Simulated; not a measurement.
# 3 layers of WSe2, started at parallel, no shift (WSe2 trigonal-prismatic (1H); facing Se atop Se, which symmetry holds and which is mostly a maximum against sliding)

Levels used, each named beside its values: PBE+D3(BJ) (plane waves to 420 eV, PAW); PBE+D3(BJ) with spin-orbit coupling (plane waves to 420 eV, PAW). Geometries and values that name no level are of the first. Values not marked SOC have no spin–orbit coupling. Its k-point mesh 12×12×1, Fermi–Dirac width 0.01 eV. A dipole correction is on.

- gap between facing atomic planes = 3.63, 3.63 Å
- step of the vacuum level across the stack (top less bottom) = 0.00 eV
- PBE gap over the mesh and listed points off it = 1.38 eV, indirect (lowest direct gap 1.63 eV)
- valence and conduction edges under the vacuum level of the lower face = 5.03 and 3.65 eV
- PBE+SOC gap at the same geometry = 1.06 eV

```yaml
crystal:
  lattice:
    - [3.28548, 0.00000, 0.00000]
    - [-1.64274, 2.84531, 0.00000]
    - [0.00000, 0.00000, 34.28000]
  atoms:
    - { symbol: Se, position: [0.66667, 0.33333, 0.24666] }
    - { symbol: W, position: [0.33333, 0.66667, 0.29579] }
    - { symbol: Se, position: [0.66667, 0.33333, 0.34489] }
    - { symbol: Se, position: [0.66667, 0.33333, 0.45092] }
    - { symbol: W, position: [0.33333, 0.66667, 0.50000] }
    - { symbol: Se, position: [0.66667, 0.33333, 0.54908] }
    - { symbol: Se, position: [0.66667, 0.33333, 0.65511] }
    - { symbol: W, position: [0.33333, 0.66667, 0.70421] }
    - { symbol: Se, position: [0.66667, 0.33333, 0.75334] }
```
